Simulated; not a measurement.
Consider ZrS2 in the CdI2 type structure (space group P-3m1, No. 164; a = 3.5781 Å, c = 5.5398 Å; layered, stacked along the Cartesian z axis). Axes: x lies along a and z along c of the hexagonal cell.

All numbers come from an electronic-structure code, PBEsol-D3(BJ), PAW, cutoff 420 eV, no spin-orbit coupling.

Strains are applied to the cell and any free atomic positions relax.

One change was made to it. Results:

The energy increases by 4.2 meV/atom; the valence-band top at Γ (three highest levels, from the VBM) changes from 0.00, -0.35, -0.35 eV to 0.00, -0.24, -0.37 eV; the shortest interatomic distance shrinks by 0.016 Å (2.534 Å → 2.518 Å); the band gap drops by 0.14 eV (0.29 eV → 0.15 eV).

Problem. Name the change that was made.
A. strain tensor (xx, yy, zz, yz, xz, xy) = (+1.59, +0.10, −0.96, −0.53, −0.08, −0.03) %
B. uniaxial strain ε_xx = −0.33 %
C. uniaxial strain ε_yy = −2.11 %

Solution. C, uniaxial strain ε_yy = −2.11 %. For comparison, the band gap in the other runs: uniaxial strain ε_xx = −0.33 % gives 0.27 eV; strain tensor (xx, yy, zz, yz, xz, xy) = (+1.59, +0.10, −0.96, −0.53, −0.08, −0.03) % gives 0.30 eV.

Stability against distortions was not tested. A zero or small gap of ZrS2 can be the functional's error rather than a property of the material.
